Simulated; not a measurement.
Results of PBEsol (PAW) for ZrO2 (Pnma, No. 62, 12 atoms in the cell; start mp-755089; a measured phase of this formula has another space group).

Run with plane-wave cutoff 520 eV, 6×10×6 k mesh (along the axes of the cell as run), Fermi–Dirac smearing 0.01 eV, scalar-relativistic PAW data made under PBE.

Cell (relaxed at this level):

Space group Pnma (No. 62); a = 7.646 Å, b = 3.425 Å, c = 5.394 Å, α = 90.00°, β = 90.00°, γ = 90.00°

| atom | site | symmetry | x | y | z |
|---|---|---|---|---|---|
| Zr | 4c | .m. | 0.3301 | 0.2500 | 0.3567 |
| O | 4c | .m. | 0.1099 | 0.2500 | 0.1089 |
| O | 4c | .m. | 0.1428 | 0.2500 | 0.6305 |

Q: Give the computed band gap, smallest direct gap on the k points sampled and direct gap at Γ.

A: 
- band gap: 4.14 eV
- smallest direct gap on the k points sampled: 4.32 eV
- direct gap at Γ: 4.41 eV

Spin–orbit coupling is not included.

Static lattice: no zero-point or thermal effects.

A start named mp-… is a Materials Project structure, which need not be a measured phase.
